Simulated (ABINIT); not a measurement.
Convergence series on AgGaSe2 (I-42d, 8 atoms in the cell)

```xyz
8
Lattice="-2.9749 2.9749 5.4036 2.9749 -2.9749 5.4036 2.9749 2.9749 -5.4036" Properties=species:S:1:pos:R:3 pbc="T T T"
Ga     0.0000     0.0000     5.4036
Ga     2.9749     0.0000     2.7018
Ag     0.0000     0.0000     0.0000
Ag     0.0000     2.9749     2.7018
Se     1.2495     1.4875     6.7544
Se     1.4875    -1.2495     4.0527
Se     1.7255     1.4875     1.3509
Se     1.4875     4.2244    -1.3509
```

Method: PBE, PAW (JTH v2.0 PBE PAW) (plane waves; ABINIT).

The starting cell has typed, rounded lattice constants, without a prior relaxation at this level. Its lattice was rescaled by a random factor within 2.5 % of one. In the base run, with a pressure of about 5 GPa the cell is away from its equilibrium volume at this level.

Held fixed: pseudos = [Ga.GGA_PBE-JTH.xml, Ag.GGA_PBE-JTH.xml, Se.GGA_PBE-JTH.xml]; ecut = 20 Ha; pawecutdg = 40 Ha; occopt = 3; tsmear = 0.00036749 Ha; nshiftk = 1; shiftk = 0 0 0; potentials = JTH v2.0 PBE PAW; nband = 46; kptopt = 1; nstep = 80; tolvrs = 1e-12.

ΔF is the free energy per atom less that of the last row (4 4 4).

These are the values that this program gave, and no reference: the one-centre exchange-correlation terms come from a truncated expansion.

```csv
ngkpt,ΔF (meV/atom),pressure (GPa),largest force (eV/Å),gap on the mesh (eV),k-points,plane waves
1 1 1,223.0,5.53,0.944,0.584,1,2769
2 2 2,26.5,5.18,0.724,0.623,4,2769
3 3 3,2.4,5.12,0.729,0.633,6,5525
4 4 4,0.00,5.12,0.742,0.634,13,5535
```

Gap on the mesh within 0.01 eV of the last row: from ngkpt = 3 3 3 on; the one before it is off by 0.011 eV. Only the last setting checks this, so the series should go further.

Gaps are taken between levels on the mesh. The plane-wave count is the largest number stored at any k-point. The meshes 1 1 1 and 2 2 2 hold only points where time-reversal symmetry lets half of the coefficients be stored, so the jump at 3 3 3 is no larger basis.
